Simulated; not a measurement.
The parent structure is SnSe2 in the CdI2 type structure (space group P-3m1, No. 164; a = 3.794 Å, c = 5.744 Å; layered, stacked along the Cartesian z axis).

The other end (x = 1) is PtSe2 in the CdI2 type structure (space group P-3m1, No. 164; layered): 18.68 Å³/atom, gap zero.

Level of theory: PBEsol-D3(BJ) (plane waves to 420 eV, PAW, spin-orbit coupling left out).

Modification: a fraction x = 0.5 of the Sn sites is given to Pt, ordered in a cell of 6 atoms (starting symmetry P2/m) and fully relaxed.

Tabulated Pauling electronegativity and covalent radius: Sn 1.96, 1.39 Å; Pt 2.28, 1.36 Å.

Starting cell:

```yaml
crystal:
  lattice:
    - [-3.65117, 0.00000, 0.00000]
    - [0.00000, 0.00000, -5.52808]
    - [0.00000, -6.32400, 0.00000]
  atoms:
    - { symbol: Pt, position: [0.00000, 0.00000, 0.00000] }
    - { symbol: Sn, position: [0.50000, 0.00000, 0.50000] }
    - { symbol: Se, position: [0.00000, 0.72398, 0.66667] }
    - { symbol: Se, position: [0.50000, 0.72398, 0.16667] }
    - { symbol: Se, position: [0.50000, 0.27602, 0.83333] }
    - { symbol: Se, position: [0.00000, 0.27602, 0.33333] }
```

Predict the new mixing energy, deviation of the volume from the linear and mean first-shell distances.

The mixing energy amounts to -0.01 eV/atom (to 0.01 eV only: unlike meshes or grids); the deviation of the volume from the linear (Vegard-type) interpolation comes out as -1.1 %; the mean first-shell distances comes out as Sn–Se 2.697 Å (end compound 2.704 Å), Pt–Se 2.515 Å (end compound 2.500 Å).

These are small ordered cells, not random alloys; other orderings at the same x differ. Whether these cells are dynamically stable was not tested. The final runs are not spin-polarised. PtSe2 keeps the CdI2 type on relaxing, but its layers lie much closer together than those of SnSe2 (c = 4.630 Å against 5.744 Å). Gaps under 0.05 eV, about the width of the smearing, are given as zero. The zero or small gap of SnPtSe4 and SnSe2 can change with the level of theory.

The program is a quantum-chemistry and plane-wave code.
